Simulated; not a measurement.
## Rock-salt BAs (model structure)

All values below come from PBE-D4 (PAW).

Numerical settings: plane-wave cutoff 500 eV, 16×16×16 k mesh, Fermi–Dirac smearing 0.05 eV, scalar-relativistic PAW data made under PBE.

Cell (relaxed at this level):

```
CELL_PARAMETERS angstrom
      0.00000     2.27597     2.27597
      2.27597     0.00000     2.27597
      2.27597     2.27597     0.00000
ATOMIC_POSITIONS crystal
  B  0.00000 0.00000 0.00000
  As 0.50000 0.50000 0.50000
```

```
Quantity  Value
--------  -----
band gap   none
```

Note: the relaxation could raise the start's symmetry but not lower it, so the cell can be a saddle point.

Spin–orbit coupling is not included.

Computed values are for the static lattice.

A model structure was made by putting elements into a prototype or built by hand; it is no filed structure, need not be a known phase, and can be a saddle point held by its symmetry.

The program is an electronic-structure code.
